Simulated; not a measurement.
Terminations of the (111) surface of fcc Rh, measured from the surface 'clean 1x1'. Atoms come from or go to: C: graphite, Cr: bcc Cr, antiferromagnetic, In: tetragonal indium, Ni: fcc Ni, ferromagnetic, Pd: fcc Pd, Re: hcp Re, Rh: fcc Rh, Ru: hcp Ru, Ti: hcp Ti. ΔE is the energy of forming the row's surface from that one (negative: more stable at these reservoirs); the vacuum level's shift is aligned on the shared bottom. No zero-point or thermal terms. These are constructed structures in small cells; real faces may alloy, dewet or reconstruct in larger ones, and not all known structures of the face are among them. Slabs of about 11 Å, Fermi-Dirac smearing of 0.1 eV. Bottom of the slabs: a bare face, its two planes held. Relaxed from the named starts with such symmetry as they have, on meshes of like density; energies extrapolated to zero smearing; spin only where a row says so; no spin-orbit coupling, no U. Brackets mark spin-polarised runs, whose order is one that fits the cell. The Cr layers lost their starting moments and are non-magnetic here, on every site; antiferromagnetic orders need a larger cell, weren't tried and may lie lower. A dash marks a value that is undefined for that row (no clear gap, or no work function of a gapped slab) or was not read reliably on its mesh.

Level of theory: PBE (plane waves to 420 eV, PAW).

```
surface                                                                              atoms added per 1x1  ΔE per 1x1 (eV)  shift of the vacuum level (eV)  work function (eV)
----------------------------------------------------------------------------------  --------------------  ---------------  ------------------------------  ------------------
a layer of Re in place of the second plane                                                  +1 Re, -1 Rh            -0.41                           -0.64                4.48
a pseudomorphic layer of Ru in the host's stacking                                                 +1 Ru             0.32                            0.02                5.17
a layer of Ti in place of the second plane                                                  -1 Rh, +1 Ti              ___                           -0.47                4.65
a pseudomorphic layer of In in the host's stacking                                                 +1 In             0.17                           -1.47                3.68
(√3x√3)R30° layer of C, one a cell, on the site that continues the host's stacking              +0.333 C             0.26                            0.56                5.71
a layer of Ni in place of the third plane [spin, 0.6 μB a cell]                             +1 Ni, -1 Rh             0.18                            0.00                5.14
one added row of Rh in 3                                                                       +0.333 Rh              ___                           -0.73                4.42
a pseudomorphic layer of Re in the host's stacking                                                 +1 Re             0.26                            0.28                5.44
(√3x√3)R30° surface alloy, In on one Rh site of the top plane                       +0.333 In, -0.333 Rh            -0.50                           -0.64                4.52
a pseudomorphic layer of Cr in the other hollow [spin start, no net moment]                        +1 Cr             0.46                           -0.32                4.84
a pseudomorphic layer of Cr in the host's stacking [spin start, no net moment]                     +1 Cr              ___                           -0.30                4.85
a layer of Pd in place of the third plane                                                   +1 Pd, -1 Rh             0.17                            0.07                5.17
```

What belongs in the gaps?


- a layer of Ti in place of the second plane, ΔE per 1x1 (eV): -1.34
- one added row of Rh in 3, ΔE per 1x1 (eV): 0.29
- a pseudomorphic layer of Cr in the host's stacking [spin start, no net moment], ΔE per 1x1 (eV): 0.53
